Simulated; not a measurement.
# One structure in several materials: (110) film, 6 layers, bare, biaxial strain -3.0 %

Computed with PBE (plane waves to 420 eV, PAW).

Model cells with vacuum, each cut from its own PBE crystal and relaxed in the symmetry of the start; in-plane lattice held, smallest surface cell. Spin was allowed only where a name says so.

Scalar-relativistic, no spin-orbit coupling.

```tsv
material	gap (eV)
MgO (rock salt)	…
PbS (rock salt)	…
CaO (rock salt)	2.14
NaF (rock salt)	4.88
PbTe (rock salt)	0.84
```

**Question.** Complete the blanks.

**Answer.** 
- MgO (rock salt), gap (eV): 2.00
- PbS (rock salt), gap (eV): 1.25
